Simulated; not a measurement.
**Response to strain in Ti3Al**

Start from Ti3Al (space group P6_3/mmc, No. 194; a = 5.756 Å, c = 4.655 Å). Axes: x lies along a and z along c of the hexagonal cell.

Strains are applied to the cell and any free atomic positions relax; under biaxial strain the out-of-plane vector relaxes too; under stress the whole cell relaxes.

Method: PBE, spin-orbit coupling left out.

Candidates:
(a) isotropic strain +5.44 %
(b) biaxial strain −4.07 %, plane normal [001], relaxed out of plane
(c) uniaxial stress, 1 GPa tension along x
(d) isotropic strain +0.49 %
(e) biaxial strain −1.35 %, plane normal [001], relaxed out of plane

Notes on the quantities. energy relative to the base: free energy F.

Q: Order them by energy relative to the base, highest first.

A: (a) isotropic strain +5.44 % (+137 meV/atom), (b) biaxial strain −4.07 %, plane normal [001], relaxed out of plane (+47 meV/atom), (e) biaxial strain −1.35 %, plane normal [001], relaxed out of plane (+4.7 meV/atom), (d) isotropic strain +0.49 % (+1.3 meV/atom), (c) uniaxial stress, 1 GPa tension along x (+0.4 meV/atom)

Stability under load was not tested beyond the relaxation. All final runs are without spin polarisation.
